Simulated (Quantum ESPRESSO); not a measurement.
## A short convergence ladder for LiI (I4mm, 2 atoms in the cell)

```yaml
crystal:
  lattice:
    - [2.13903, -2.13903, 3.02505]
    - [2.13903, 2.13903, 3.02505]
    - [-2.13903, -2.13903, 3.02505]
  atoms:
    - { symbol: Li, position: [0.01653, 0.99174, 0.99174] }
    - { symbol: I, position: [0.00000, 0.50000, 0.50000] }
```

Base method: PBE, PseudoDojo standard norm-conserving (PBE) pseudopotentials (plane waves; Quantum ESPRESSO 7.5).

Base settings: ecutwfc = 75 Ry; occupations = smearing; smearing = fd; degauss = 0.0036749 Ry; potentials = {Li: Li.upf, I: I.upf}; K_POINTS = automatic 7 7 7 0 0 0; conv_thr = 1e-09 Ry.

**The width of Fermi-Dirac smearing**

The mesh stays at the base's, so the ladder's end is converged at best in this setting alone.

Only quantities that move along the ladder and can be compared are tabulated.

| degauss | free energy less the last step's (meV/atom) | pressure (GPa) |
|---|---|---|
| 0.073499 Ry | -173.88 | 0.79 |
| 0.036749 Ry | -4.45 | -0.25 |
| 0.0147 Ry | 0.00 | -0.29 |
| 0.0073499 Ry | 0.00 | -0.29 |
| 0.00147 Ry | 0.00 | -0.29 |

Widest degauss that holds the free energy within 2 meV/atom of the last step, with all finer ones: 0.0147 Ry; the step before is off by 4.4 meV/atom.

Widest degauss that holds the pressure within 0.1 GPa of the last step, with all finer ones: 0.036749 Ry; the step before is off by 1.1 GPa.

On the base run: the starting cell has typed, rounded lattice constants, without a prior relaxation at this level. Its lattice was rescaled by up to half a per cent. One atom was moved a little off its site on purpose.
